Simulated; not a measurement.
Take Li$_{2}$Se in the anti-fluorite structure (space group Fm-3m, No. 225; a = 6.006 Å) as the base. Axes: x, y, z lie along the cube axes.

Calculations: PBE, scalar-relativistic without spin-orbit coupling.

Modification: an isotropic linear strain of −2.00 %; the atoms relax in the strained cell.

Question: Predict the stress tensor and what it implies for the stiffness.

Answer: Stress of the strained cell less that of the base (GPa, compression positive):
```
   2.30    0.00    0.00
   0.00    2.30    0.00
   0.00    0.00    2.30
```

Then B = −ΔP/(ΔV/V₀) with ΔV/V₀ = -0.0588 gives secant stiffness values (nonlinear terms included at this strain): B ≈ 39 GPa.

As a check, the harmonic strain energy −½ V₀ Δσ:ε is 7.8 meV/atom; the computed energy rise is 7.3 meV/atom.

Stability against distortions was not tested.
